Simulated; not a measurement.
For ZrAl₃ (I4/mmm, No. 139), RPBE (PAW) gives:

| Property | Result |
|---|---|
| equilibrium lattice constant a | 4.042 Å |
| c axis length | 17.433 Å |

Task: What does HSE06 (PAW) give for the same quantities?

Result: 
- lattice constant a: 3.998 Å (decreases by 1.1 %)
- lattice parameter c: 17.254 Å (decreases by 1.0 %)

Changes are worked out from the printed values.

Unless a cell is named, each level is at its own relaxed cell (RPBE 17.80, HSE06 17.24 Å³/atom).

The program's density-functional and Hartree–Fock values are scalar-relativistic unless marked +SOC, with PAW data made under PBE.

The program is a code for electronic structure.
